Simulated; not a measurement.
The reference is ZnS in the wurtzite structure (space group P6_3mc, No. 186).

```
CELL_PARAMETERS angstrom
      3.84514     0.00000     0.00000
     -1.92257     3.32999     0.00000
      0.00000     0.00000     6.30573
ATOMIC_POSITIONS crystal
  Zn 0.66667 0.33333 0.99985
  Zn 0.33333 0.66667 0.49985
  S  0.66667 0.33333 0.62535
  S  0.33333 0.66667 0.12535
```

Cartesian axes are those of the cell as printed.

The values are results of plane-wave PAW DFT at the PBE level (unnamed code 420 eV), spin-orbit coupling left out, earlier PAW set, not measurements.

Strains are applied to the cell and any free atomic positions relax.

One change was made to it. Results:

```tsv
quantity	base	after
pressure (mean of the normal stresses, compression positive)	0.00 GPa	0.00 GPa
energy relative to the base (free energy F)	0 meV/atom	+8.5 meV/atom
gap character	direct at Γ	direct at Γ
```

**Question.** Which of these changes matches the shifts?
A) uniaxial strain ε_zz = +3.61 %
B) tensor shear ε_yz = +3.50 %
C) uniaxial strain ε_xx = +1.40 %

**Answer.** B, tensor shear ε_yz = +3.50 %. For comparison, the energy relative to the base in the other runs: uniaxial strain ε_xx = +1.40 % gives +1.4 meV/atom; uniaxial strain ε_zz = +3.61 % gives +11 meV/atom.

Whether these cells are dynamically stable was not tested. k-point labels follow each cell's own Brillouin zone.
